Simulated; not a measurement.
## PBE against PBEsol: B, P = −1 GPa

The reference is B (space group Cmce, No. 64; a = 2.938 Å, b = 5.324 Å, c = 3.264 Å).

(Cell as relaxed with PBE. This is the α-gallium-type structure, known for boron only from very high pressure, and here relaxed near zero pressure. Boron's stable form at ambient pressure is built of B₁₂ icosahedra and is a semiconductor.)

Levels (PAW): PBE (420 eV, no spin-orbit coupling); PBEsol (420 eV, no SOC).

Each level relaxes its own structure.

```tsv
base	PBE	PBEsol
volume per atom	6.38 Å³	6.30 Å³
band gap	zero	zero
```

It is then changed as follows: a negative pressure of −1 GPa.

```
quantity             PBE  PBEsol
---------------  -------  ------
volume per atom  6.41 Å³     ___
band gap            zero     ___
```

Q: Given the PBE results, estimate those of PBEsol.

A: 
- volume per atom, PBEsol: 6.33 Å³
- band gap, PBEsol: zero

PBE's volume per atom lies 0.08 Å³ above PBEsol's (1.2 %); the two agree on the band gap. Neither level is exact; PBEsol is the comparison here, not a measurement.

No symmetry-breaking start was tried, so stability is untested.
